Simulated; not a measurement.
Take CsPbBr₃ in the cubic perovskite structure (space group Pm-3m, No. 221) as the base.

```
CsPbBr3
1.0
    6.00278     0.00000     0.00000
    0.00000     6.00278     0.00000
    0.00000     0.00000     6.00278
Cs Pb Br
1 1 3
Direct
  0.00000   0.00000   0.00000
  0.50000   0.50000   0.50000
  0.50000   0.00000   0.50000
  0.00000   0.50000   0.50000
  0.50000   0.50000   0.00000
```

Cartesian axes are those of the cell as printed.

All numbers come from an electronic-structure code, PBE, PAW, cutoff 420 eV, no spin-orbit coupling.

Before the change:

The band gap is 1.78 eV and the shortest interatomic distance is 3.001 Å.

Modification: uniaxial strain ε_zz = −0.60 %, all other strain components held at zero, atoms relaxed at fixed cell.

### Question
Predict the new band gap.

### Answer
The band gap falls by 0.03 eV, from 1.78 eV to 1.75 eV.

### Question
Estimate the effect on the shortest interatomic distance.

### Answer
The shortest interatomic distance drops by 0.018 Å (3.001 Å → 2.983 Å).

Spin-orbit coupling, missing from the scalar runs, can matter with Pb. No phonon test of stability was made. Many cubic perovskites are stable only at high temperature; tilts and polar distortions were not tested. This is not the structure that CsPbBr3 has at room temperature and ambient pressure.
